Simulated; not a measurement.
Step 4 of the relaxation of Si on the Al site in corundum, charge +1: positions (Å) and forces (eV/Å). The numbers are results of PBE, PAW (plane waves to 420 eV), not measurements. 2×2×2 Γ-centred k-points, no spin polarisation. The relaxation began from host sites, with small random moves.

```
120
Lattice="9.6175 0.0000 0.0000 -4.8088 8.3290 0.0000 0.0000 0.0000 13.1251" Properties=species:S:1:pos:R:3:forces:R:3 pbc="T T T"
Si    -0.0007    -0.0028     1.9832   -0.0269    0.0224    0.1085
Al    -0.0010    -0.0033     4.6524   -0.0213    0.0165    0.4313
Al    -0.0018    -0.0033     8.5007   -0.0135    0.0139    0.0272
Al    -0.0019    -0.0030    11.1843   -0.0115    0.0033   -0.2537
Al    -0.0149     2.7663     0.2516    0.0078    0.1085   -0.2811
Al     0.0121     2.7804     4.1222   -0.0117    0.0720    0.2668
Al    -0.0015     2.7738     6.8058   -0.0138    0.0418    0.2329
Al    -0.0105     2.7699    10.6927   -0.0171    0.0649   -0.2290
Al     2.4146     1.3893     2.4341    0.1412    0.0858   -0.0084
Al     2.4046     1.3879     6.3114    0.0360    0.0348    0.2310
Al     2.3992     1.3829     8.9939    0.0341    0.0245    0.0051
Al     2.4240     1.3719    12.8602    0.0938    0.0685   -0.2592
O     -0.7106     1.2348     3.2376    0.0076   -0.0383   -0.1144
O     -1.6740     2.8887     9.8442    0.0134   -0.0262    0.0631
O     -0.7435     1.4961    12.0360    0.0117   -0.0204    0.1552
O     -1.4682     2.7612     5.4484    0.0210   -0.0159   -0.1515
O      1.4244    -0.0060     3.2375   -0.0263    0.0010   -0.1067
O      0.7311     1.2721     9.8465    0.0075   -0.0029    0.0612
O      0.7355     1.4969     5.4580   -0.0057   -0.0226   -0.1773
O     -0.7403     4.0478    12.0342   -0.0071   -0.0060    0.1454
O      1.6656     0.1101     7.6508   -0.0085   -0.0113   -0.0717
O      0.8558     1.3073     1.1470    0.0159    0.0325    0.0623
O      1.4625     2.7540    12.0559   -0.0165   -0.0380    0.1515
O      0.7375     4.0483     5.4638    0.0103   -0.0158   -0.1454
O      3.1372     0.1200     1.0920   -0.0472    0.0017    0.0793
O      1.6649     2.6591     7.6537   -0.0151   -0.0133   -0.0771
O      3.3371    -0.0011     9.8437   -0.0249    0.0016    0.0645
O      1.6687     2.8808     3.2736   -0.0237   -0.0200   -0.0768
O      3.8737     1.3852     7.6512    0.0032   -0.0070   -0.0654
O      3.1154     2.6458     1.0872   -0.0310   -0.0159    0.0811
Al    -2.4026     4.1685     1.9383   -0.0077   -0.0249   -0.0138
Al    -2.4040     4.1576     4.6174   -0.0108   -0.0389    0.2298
Al    -2.4085     4.1615     8.5017    0.0082   -0.0105    0.0152
Al    -2.4092     4.1749    11.1880    0.0237   -0.0132   -0.2195
Al    -2.4075     6.9536     0.2519    0.0975   -0.0714   -0.2851
Al    -2.4063     6.9235     4.1223    0.0527   -0.0430    0.2574
Al    -2.4062     6.9383     6.8054    0.0330   -0.0280    0.2382
Al    -2.4054     6.9469    10.6922    0.0630   -0.0228   -0.2229
Al    -0.0018     5.5505     2.4364    0.0061   -0.0147   -0.0119
Al    -0.0021     5.5506     6.3098    0.0030   -0.0154    0.2369
Al    -0.0024     5.5499     8.9977    0.0029   -0.0078    0.0151
Al    -0.0027     5.5504    12.8820    0.0087   -0.0079   -0.2576
O     -3.1484     5.4390     3.2729   -0.0065    0.0312   -0.0787
O     -4.0736     7.0533     9.8465    0.0032   -0.0022    0.0641
O     -3.1559     5.6794    12.0564   -0.0219    0.0331    0.1427
O     -3.8799     6.9377     5.4573   -0.0135    0.0231   -0.1731
O     -0.9333     4.1562     3.2754   -0.0079    0.0055   -0.0733
O     -1.6737     5.4403     9.8508   -0.0115    0.0066    0.0587
O     -1.6724     5.6610     5.4632   -0.0137    0.0048   -0.1394
O     -3.1420     8.2185    12.0367   -0.0281   -0.0015    0.1509
O     -0.7387     4.2742     7.6539   -0.0044    0.0013   -0.0697
O     -1.4810     5.5615     1.0953    0.0016   -0.0031    0.0830
O     -0.9340     6.9399    12.0340   -0.0107    0.0159    0.1447
O     -1.6845     8.2141     5.4476   -0.0216   -0.0038   -0.1443
O      0.7284     4.2637     1.0956    0.0007    0.0092    0.0822
O     -0.7389     6.8256     7.6538   -0.0023    0.0081   -0.0735
O      0.9282     4.1574     9.8509    0.0026   -0.0121    0.0589
O     -0.7427     7.0538     3.2755   -0.0011    0.0132   -0.0702
O      1.4708     5.5495     7.6537    0.0074    0.0048   -0.0709
O      0.7480     6.8259     1.0956   -0.0146   -0.0083    0.0792
Al     4.8104    -0.0095     1.9384    0.0057    0.0284   -0.0165
Al     4.8013    -0.0022     4.6182    0.0117    0.0329    0.2224
Al     4.8066    -0.0012     8.5016    0.0034    0.0010    0.0213
Al     4.8189    -0.0073    11.1887   -0.0100   -0.0095   -0.2229
Al     4.8067     2.7729     0.2482   -0.0037    0.0040   -0.2198
Al     4.8072     2.7741     4.1253    0.0084   -0.0020    0.2188
Al     4.8064     2.7736     6.8022    0.0095    0.0032    0.2248
Al     4.8063     2.7735    10.6860   -0.0032   -0.0001   -0.2109
Al     7.2032     1.3928     2.4312   -0.1359    0.0975    0.0268
Al     7.2077     1.3856     6.3119   -0.0331    0.0306    0.2232
Al     7.2138     1.3839     8.9942   -0.0235    0.0256    0.0018
Al     7.2108     1.4118    12.8585   -0.0821    0.0422   -0.2518
O      4.0704     1.2719     3.2744   -0.0082   -0.0291   -0.0643
O      3.1341     2.8824     9.8469    0.0040    0.0020    0.0645
O      4.0829     1.4959    12.0325   -0.0079   -0.0055    0.1348
O      3.3341     2.7776     5.4639   -0.0059    0.0033   -0.1398
O      6.2842     0.0023     3.2737    0.0242   -0.0159   -0.0836
O      5.5474     1.2710     9.8468    0.0013   -0.0021    0.0701
O      5.5400     1.4963     5.4640   -0.0058   -0.0087   -0.1373
O      4.0617     4.0388    12.0318   -0.0021   -0.0008    0.1321
O      6.4765     0.1096     7.6541    0.0190   -0.0081   -0.0810
O      5.7635     1.3724     1.0865    0.0261   -0.0222    0.0814
O      6.2744     2.7858    12.0322    0.0019    0.0017    0.1305
O      5.5464     4.0469     5.4635    0.0094    0.0122   -0.1389
O      8.0533     0.0864     1.1480   -0.0431   -0.0342    0.0451
O      6.4755     2.6600     7.6516   -0.0067    0.0035   -0.0676
O      8.1445    -0.0052     9.8467   -0.0043   -0.0032    0.0627
O      6.4768     2.8861     3.2737    0.0154    0.0140   -0.0627
O      8.6838     1.3851     7.6514    0.0142   -0.0091   -0.0724
O      7.9391     2.6554     1.0913    0.0267   -0.0462    0.0721
Al     2.3959     4.1625     1.9386    0.0067   -0.0132   -0.0172
Al     2.4062     4.1669     4.6183    0.0158   -0.0119    0.2239
Al     2.4037     4.1602     8.5014   -0.0036    0.0057    0.0195
Al     2.3915     4.1533    11.1876   -0.0008    0.0109   -0.2130
Al     2.4163     6.9300     0.2503   -0.1053   -0.0259   -0.2650
Al     2.3905     6.9462     4.1217   -0.0632   -0.0195    0.2662
Al     2.4019     6.9380     6.8054   -0.0308   -0.0176    0.2379
Al     2.4088     6.9320    10.6917   -0.0425   -0.0296   -0.2223
Al     4.8050     5.5386     2.4305   -0.0171   -0.1598    0.0325
Al     4.8087     5.5474     6.3109   -0.0059   -0.0573    0.2350
Al     4.8061     5.5535     8.9933   -0.0068   -0.0445    0.0073
Al     4.7840     5.5359    12.8572   -0.0005   -0.1009   -0.2410
O      1.6709     5.4406     3.2756    0.0106   -0.0099   -0.0699
O      0.7386     7.0520     9.8504    0.0020    0.0075    0.0607
O      1.6676     5.6619    12.0345    0.0119   -0.0027    0.1381
O      0.9296     6.9418     5.4643    0.0033    0.0098   -0.1481
O      3.8750     4.1637     3.2739   -0.0191    0.0133   -0.0617
O      3.1383     5.4328     9.8440    0.0170    0.0219    0.0594
O      3.1468     5.6751     5.4480    0.0072    0.0244   -0.1488
O      1.6870     8.2160    12.0560    0.0390    0.0072    0.1456
O      4.0708     4.2762     7.6513   -0.0065   -0.0094   -0.0670
O      3.3435     5.5461     1.0919    0.0324    0.0432    0.0672
O      3.8789     6.9342    12.0366    0.0203    0.0256    0.1466
O      3.1396     8.2150     5.4573    0.0252   -0.0014   -0.1669
O      5.5417     4.3026     1.0867    0.0047    0.0346    0.0728
O      4.0704     6.8257     7.6513    0.0013    0.0120   -0.0777
O      5.7367     4.1668     9.8465    0.0006    0.0048    0.0705
O      4.0908     7.0942     3.2377    0.0346    0.0084   -0.1180
O      6.2784     5.5519     7.6533    0.0016    0.0237   -0.0772
O      5.5118     6.9285     1.1484    0.0428   -0.0222    0.0452
```

The cell's energy here lies 0.038 eV above the relaxed end, reached after 6 steps.
